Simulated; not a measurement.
**BaZrO3: strain along the normal**

BaZrO3 (cubic perovskite, Pm-3m, 15.107 Å³/atom at rest) under an equal strain ε in the (111) plane with the normal axis free, as in a coherent film. PBE in a plane-wave DFT program (PAW, default set), 420 eV, 8×8×8 Γ-centred mesh, Fermi-Dirac smearing 0.05 eV; ions are relaxed within the symmetry of each cell.

Here s stands for strain and y for normal strain.

```csv
strain (%),normal strain (%)
-2.50,?
-1.00,0.74
-0.50,0.37
0.00,0.00
0.50,-0.35
1.00,-0.70
```

Question: Using a straight line, estimate the missing y at s = -2.50 from the other rows, showing the fit.

Answer: Means: s 0, y 0.012. About the means, the sum of products is -1.8000 and the sum of squares of s is 2.5000; the slope is their ratio. Least squares gives y = 0.012 - 0.7200·s. Residuals (row less fit): 0.008, -0.002, -0.012, -0.002, 0.008; standard error 0.010 (degrees of freedom: 3). The slope, -0.72 ± 0.01, is the elastic response of the normal axis. At the withheld row, y = 0.012 - 0.7200 × (-2.5) = 1.812%. The calculation gives 1.94%, 0.128% above the prediction (4.8 % of the range of y in the table). The row lies outside the fitted rows, so this is an extrapolation. From the scatter of the fitted rows alone, a prediction at this place has a standard error of 0.019%, so the miss is 6.7 times that.

One order more, fitted to all 11 runs of the series, follows each within 0.01, so the miss is the next term of a smooth law. The primitive cell can neither tilt nor turn polar against its symmetry, as such crystals can under strain. Rows are the converged runs of the series near zero and its far end; series whose fitted rows scatter by over a few per cent of the range, as at a crossing or softening among them, aren't shown in this form. Most that stay on the fit to the last digits aren't either.
